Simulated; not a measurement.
Response to strain in TiC

Consider TiC in the rock salt structure (space group Fm-3m, No. 225; relaxed with 0.1 eV smearing).

```
TiC
1.0
    0.00000     2.16654     2.16654
    2.16654     0.00000     2.16654
    2.16654     2.16654     0.00000
Ti C
1 1
Cartesian
  0.00000   0.00000   0.00000
  2.16654   2.16654   2.16654
```

Cartesian axes are those of the cell as printed.

Strains are applied to the cell and any free atomic positions relax; under biaxial strain the out-of-plane vector relaxes too.

All numbers come from PBE/PAW, spin-orbit coupling left out.

Notes on the quantities. energy relative to the base: free energy F; pressure: mean of the normal stresses, compression positive.

```json
[
 {"case": "base", "volume per atom": "10.17 Å³", "energy relative to the base": "0 meV/atom", "pressure": "0.0 GPa"},
 {"case": "biaxial strain −2.50 %, plane normal [111], relaxed out of plane", "volume per atom": "9.81 Å³", "energy relative to the base": "+22 meV/atom", "pressure": "9.8 GPa"},
 {"case": "biaxial strain −2.08 %, plane normal [111], relaxed out of plane", "volume per atom": "9.87 Å³", "energy relative to the base": "+15 meV/atom", "pressure": "8.0 GPa"},
 {"case": "biaxial strain −1.67 %, plane normal [111], relaxed out of plane", "volume per atom": "9.93 Å³", "energy relative to the base": "+9.8 meV/atom", "pressure": "6.3 GPa"},
 {"case": "biaxial strain −1.25 %, plane normal [111], relaxed out of plane", "volume per atom": "9.99 Å³", "energy relative to the base": "+5.4 meV/atom", "pressure": "4.7 GPa"},
 {"case": "biaxial strain −0.83 %, plane normal [111], relaxed out of plane", "volume per atom": "10.05 Å³", "energy relative to the base": "+2.4 meV/atom", "pressure": "3.0 GPa"},
 {"case": "biaxial strain +0.83 %, plane normal [111], relaxed out of plane", "volume per atom": "10.29 Å³", "energy relative to the base": "+2.3 meV/atom", "pressure": "-2.9 GPa"},
 {"case": "biaxial strain +1.25 %, plane normal [111], relaxed out of plane", "volume per atom": "10.35 Å³", "energy relative to the base": "+5.2 meV/atom", "pressure": "-4.3 GPa"},
 {"case": "biaxial strain +1.67 %, plane normal [111], relaxed out of plane", "volume per atom": "…", "energy relative to the base": "…", "pressure": "…"},
 {"case": "biaxial strain +2.50 %, plane normal [111], relaxed out of plane", "volume per atom": "10.53 Å³", "energy relative to the base": "+20 meV/atom", "pressure": "-8.1 GPa"}
]
```

Problem. Fill in the withheld entries from the trend.

Solution. 
- biaxial strain +1.67 %, plane normal [111], relaxed out of plane, volume per atom: 10.41 Å³
- biaxial strain +1.67 %, plane normal [111], relaxed out of plane, energy relative to the base: +9.1 meV/atom
- biaxial strain +1.67 %, plane normal [111], relaxed out of plane, pressure: -5.6 GPa

Whether these cells are dynamically stable was not tested. The final runs are not spin-polarised.
